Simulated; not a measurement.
Consider this model of liquid or glassy (it is in mid-quench) IGZO (In9Ga9Zn9O37). The frame is taken from the quench, at a set temperature of 1667 K (mean kinetic temperature of the ramp that ends there 1804 K), run with the CHGNet potential and a short-range wall. O atoms were pushed apart under 1.9 Å during the dynamics, to hinder bonds among them. The volume is set by the preparation, not predicted. It is a model cell: composition and starting density were chosen by hand, and all elements were melted together. Formal charges leave 2 holes over. Levels lie close to the Fermi energy in this frame, and no moments were tried. The stretch lasted under a few ps.

```
Ga9In9Zn9O37
1.0
    9.31515     0.00000     0.00000
    0.00000     9.31515     0.00000
    0.00000     0.00000     9.31515
In Ga Zn O
9 9 9 37
Direct
  0.23391   0.72177   0.98857
  0.30694   0.03843   0.72920
  0.61326   0.05225   0.42976
  0.82432   0.58428   0.69767
  0.98641   0.32542   0.98693
  0.52448   0.24018   0.14262
  0.50416   0.93833   0.07113
  0.06579   0.28294   0.65260
  0.26450   0.93186   0.37880
  0.19419   0.60660   0.60828
  0.98118   0.24327   0.33228
  0.56383   0.58859   0.06980
  0.38543   0.57579   0.29955
  0.36354   0.29062   0.47911
  0.70316   0.26527   0.60400
  0.66729   0.92987   0.76688
  0.69642   0.37073   0.87381
  0.86133   0.70463   0.03868
  0.64758   0.73818   0.37496
  0.78830   0.47792   0.28753
  0.18922   0.13487   0.09785
  0.96472   0.90141   0.55411
  0.84835   0.98189   0.16926
  0.29132   0.39232   0.86177
  0.49218   0.57470   0.68349
  0.10684   0.52166   0.31284
  0.99825   0.92857   0.82877
  0.21470   0.87691   0.84341
  0.99192   0.83382   0.07471
  0.43723   0.98068   0.53153
  0.36179   0.52987   0.50270
  0.30461   0.27896   0.69295
  0.76501   0.92594   0.37618
  0.76662   0.24385   0.00787
  0.86128   0.83577   0.69500
  0.11551   0.73840   0.46311
  0.00874   0.12019   0.17901
  0.04589   0.50861   0.66661
  0.70002   0.59866   0.90890
  0.43868   0.77088   0.33102
  0.71827   0.67163   0.17945
  0.50830   0.45963   0.22494
  0.34503   0.18342   0.29566
  0.26270   0.92670   0.10942
  0.52112   0.04787   0.84237
  0.94137   0.40602   0.19943
  0.07922   0.14048   0.82432
  0.68835   0.08194   0.63640
  0.19708   0.33033   0.03806
  0.31186   0.59320   0.78362
  0.72654   0.56840   0.46604
  0.86839   0.22722   0.47639
  0.75440   0.89004   0.96690
  0.10911   0.05691   0.55746
  0.47596   0.41091   0.95466
  0.60743   0.40184   0.69552
  0.55862   0.27013   0.43846
  0.62455   0.06812   0.19270
  0.45233   0.74364   0.03506
  0.13644   0.36052   0.43098
  0.63524   0.75445   0.67241
  0.00982   0.58993   0.96230
  0.87397   0.35186   0.73509
  0.23098   0.57148   0.17871
```

Level of theory: PBE, scalar-relativistic without spin-orbit coupling (plane waves to 420 eV, PAW). Sampling: the zone centre alone; Fermi-Dirac width 0.1 eV; no spin polarisation. One k-point is coarse where levels lie close to the Fermi energy, as here: forces can move by some tenths of an eV/Å on a denser mesh.

Question: What static pressure (without the ions' kinetic part) does the frame have on this sampling and cutoff?

Answer: 4.26 GPa

Question: Predict the force on each atom.

Answer: 
| atom | Fx | Fy | Fz |
|---|---|---|---|
| In1 | -1.68 | -1.43 | 1.15 |
| In2 | 0.82 | 0.62 | -0.46 |
| In3 | -1.56 | 0.69 | -0.44 |
| In4 | -0.03 | 1.34 | -1.27 |
| In5 | -1.47 | 0.35 | -0.53 |
| In6 | -2.01 | 4.94 | -0.71 |
| In7 | -0.34 | 0.47 | -1.63 |
| In8 | 0.08 | -1.16 | -1.95 |
| In9 | 0.43 | -0.41 | -0.14 |
| Ga10 | 1.56 | 1.46 | -0.80 |
| Ga11 | 2.00 | 0.60 | -1.41 |
| Ga12 | 0.34 | -1.05 | -1.68 |
| Ga13 | -1.45 | 2.75 | 2.52 |
| Ga14 | -0.84 | 0.91 | -0.15 |
| Ga15 | 1.78 | 1.57 | -2.04 |
| Ga16 | 0.41 | -0.74 | 0.67 |
| Ga17 | -1.51 | 0.63 | 0.93 |
| Ga18 | -2.01 | -1.25 | -1.65 |
| Zn19 | 0.36 | 0.50 | 0.85 |
| Zn20 | -2.00 | 1.69 | 1.87 |
| Zn21 | 2.14 | -1.57 | -0.07 |
| Zn22 | 1.65 | 1.05 | -3.28 |
| Zn23 | -0.08 | -0.53 | -0.28 |
| Zn24 | 0.51 | 0.50 | 0.82 |
| Zn25 | 0.73 | 1.12 | -0.36 |
| Zn26 | -1.83 | 0.21 | 0.59 |
| Zn27 | 0.82 | 0.54 | 1.39 |
| O28 | -1.45 | 0.51 | -1.87 |
| O29 | 1.43 | 2.13 | 0.69 |
| O30 | -3.00 | -0.19 | 0.76 |
| O31 | -0.16 | -0.91 | -0.41 |
| O32 | 0.13 | -1.28 | -2.36 |
| O33 | 3.16 | -2.68 | -1.09 |
| O34 | -0.35 | 1.21 | -0.33 |
| O35 | 0.50 | -0.83 | 2.58 |
| O36 | 0.56 | 0.36 | 0.35 |
| O37 | -1.57 | 0.11 | 1.26 |
| O38 | -0.57 | 1.11 | 0.10 |
| O39 | 1.33 | -1.93 | -0.07 |
| O40 | 0.53 | -0.27 | -0.17 |
| O41 | 0.44 | -0.88 | 0.25 |
| O42 | 3.03 | -1.23 | -1.11 |
| O43 | -0.68 | -0.68 | -0.30 |
| O44 | 0.77 | 2.25 | 1.94 |
| O45 | -1.78 | -0.60 | 1.82 |
| O46 | 0.92 | -0.31 | 0.94 |
| O47 | -0.55 | -0.59 | 1.59 |
| O48 | 0.97 | -1.58 | 1.32 |
| O49 | 0.66 | -0.40 | -0.63 |
| O50 | -0.72 | 0.36 | -0.21 |
| O51 | 0.90 | -0.46 | 0.05 |
| O52 | -1.64 | 0.21 | 1.42 |
| O53 | -0.63 | 0.46 | -0.36 |
| O54 | 0.90 | -1.03 | -1.08 |
| O55 | 2.46 | -0.92 | 1.34 |
| O56 | -0.46 | 1.02 | 1.05 |
| O57 | 1.09 | 0.25 | 0.85 |
| O58 | 1.43 | -1.45 | 0.80 |
| O59 | -0.08 | -2.91 | -0.98 |
| O60 | -0.02 | -1.70 | 0.02 |
| O61 | -1.95 | -1.31 | -0.27 |
| O62 | 0.00 | -0.78 | -0.55 |
| O63 | -3.43 | -0.35 | 2.04 |
| O64 | 0.99 | 1.51 | -1.35 |
(forces in eV/Å)
